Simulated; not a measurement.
# CdTe, response to strain

Take CdTe in the zinc blende structure (space group F-43m, No. 216; a = 6.618 Å) as the base. Axes: x, y, z lie along the cube axes.

Strains are applied to the cell and any free atomic positions relax; under biaxial strain the out-of-plane vector relaxes too.

Method: PBE (PAW; 420 eV plane waves; scalar-relativistic without spin-orbit coupling).

Computed cases, in order: biaxial strain −3.48 %, plane normal [111], relaxed out of plane; biaxial strain −0.98 %, plane normal [111], relaxed out of plane; biaxial strain −0.37 %, plane normal [111], relaxed out of plane; the unstrained base; biaxial strain +3.45 %, plane normal [111], relaxed out of plane.

### Question
Between which two neighbouring cases does the gap turn between direct and indirect?

### Answer
Between the unstrained base (0.59 eV, direct at Γ) and biaxial strain +3.45 %, plane normal [111], relaxed out of plane (0.38 eV, indirect, Γ–S₀ (8 % along) → Γ). The whole series: biaxial strain −3.48 %, plane normal [111], relaxed out of plane: 0.55 eV, direct at Γ; biaxial strain −0.98 %, plane normal [111], relaxed out of plane: 0.59 eV, direct at Γ; biaxial strain −0.37 %, plane normal [111], relaxed out of plane: 0.59 eV, direct at Γ; the unstrained base: 0.59 eV, direct at Γ; biaxial strain +3.45 %, plane normal [111], relaxed out of plane: 0.38 eV, indirect, Γ–S₀ (8 % along) → Γ.

In the indirect case the valence-band top lies only slightly off Γ, so the gap is still nearly direct. Spin-orbit coupling, missing from these scalar runs, splits the valence-band top of CdTe strongly and could shift or remove this turn. Stability against distortions was not tested. k-point labels follow each cell's own Brillouin zone.
